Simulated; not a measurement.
Input and output of a self-consistent single point for LuTlSe2 (R-3m, 4 atoms in the cell) (unnamed code).

Method: LDA (PW92), PAW files made with PBE (plane waves; the unnamed code).

```
LuTlSe2
1.0
    2.03954     1.17753     7.73832
   -2.03954     1.17753     7.73832
    0.00000    -2.35506     7.73832
Lu Tl Se
1 1 2
Cartesian
  0.00000   0.00000   0.00000
  0.00000   0.00000  11.60748
  0.00000   0.00000  17.01975
  0.00000   0.00000   6.19522
```

Reference input (self-consistent single point, DFT, PBEsol, plane waves, PAW files made with PBE): kpoints.mp_grid.grid = 6 6 6; hamiltonian.xc = pbesol; hamiltonian.pseudopotentials = {kind: paw} (the program's default PAW files); scf.occupations.method = fermi_dirac; scf.occupations.width = 0.02 eV. This run's input differs from it in these lines:

Unnamed-code input:
```diff
@@ -14,3 +14,3 @@
 hamiltonian:
-  xc: pbesol
+  xc: lda
   pseudopotentials: { paw: { folder: ./paw }, kind: paw }
```

Output, abridged:

```
SCF iter   1: F=—  HF=-36417.121923 eV  |F-HF|=—  |Δ(HF+E_count)|=         —  Δρ=7.86e-2  dr2=1.58e1  ethr=3.10e-3  ⟨swp⟩=6.1  Hψ=5646  notcnv=0
all-band conjugate gradients solve this SCF's bands
preconditioner: auto → LDOS
SCF iter   2: F=—  HF=-36417.209067 eV  |F-HF|=—  |Δ(HF+E_count)|=   8.71e-2  Δρ=9.74e-2  dr2=1.42e1  ethr=3.10e-3  ⟨swp⟩=5.9  Hψ=4381  notcnv=0  defer=57
   [... lines left out ...]
SCF iter   7: F=—  HF=-36413.317300 eV  |F-HF|=—  |Δ(HF+E_count)|=   3.55e-4  Δρ=4.74e-4  dr2=2.01e-4  ethr=5.51e-6  ⟨swp⟩=3.2  Hψ=2341  notcnv=0  defer=46
SCF iter   8: F=—  HF=-36413.317355 eV  |F-HF|=—  |Δ(HF+E_count)|=   5.50e-5  Δρ=1.91e-4  dr2=3.04e-5  ethr=2.86e-7  ⟨swp⟩=2.3  Hψ=2509  notcnv=0  defer=46
SCF iter   9: F=—  HF=-36413.317361 eV  |F-HF|=—  |Δ(HF+E_count)|=   6.16e-6  Δρ=3.70e-5  dr2=2.18e-6  ethr=4.34e-8  ⟨swp⟩=2.0  Hψ=2417  notcnv=0  defer=46
SCF iter  10: F=-36413.317361 eV  HF=-36413.317361 eV  |F-HF|=1.28e-7  |Δ(HF+E_count)|=   4.15e-8  Δρ=9.24e-6  dr2=6.17e-8  ethr=1.43e-10  ⟨swp⟩=15.3  Hψ=11100  notcnv=0
SCF 1 converged in 10 iterations: F = -36413.317361 eV  dr2 = 6.17e-8
Free energy (F): -36413.317361 eV
Internal energy: -36413.317361 eV  (E = F + TS)
E sigma→0 (E₀):  -36413.317361 eV
Fermi energy:    9.710865 eV
--- Forces (eV/Å), atoms counted from 1 ---
  atom   1  Lu    -0.00000000     0.00000000     0.00000000
  atom   2  Tl     0.00000000     0.00000000     0.00000000
  atom   3  Se     0.00000000    -0.00000000    -0.02241730
  atom   4  Se     0.00000000     0.00000000     0.02241730
--- Stress (GPa, compression-positive) ---
       -3.391417       0.000000       0.000000
        0.000000      -3.391417       0.000000
        0.000000       0.000000      -3.699818
  P = ⅓ Tr σ = -3.4942 GPa (-34.942 kbar)
  The stress holds the Pulay correction. Without it, at fixed plane waves, as pw.x and ABINIT print it: P = -3.5166 GPa
```

The run converged in 10 iterations. Against the reference run the pressure goes from -1.56 to -3.49 GPa, the largest force goes from 0.074 to 0.022 eV/Å and the gap on the mesh goes from 0.890 to 0.866 eV.

The starting cell comes from a database of computed structures (which also holds hypothetical and non-ambient phases and stackings), without a prior relaxation at this level. Spin-orbit coupling is off. With a pressure of about -3 GPa the cell is away from its equilibrium volume at this level. The unnamed code's pressure includes its estimate of the finite-basis (Pulay) stress.
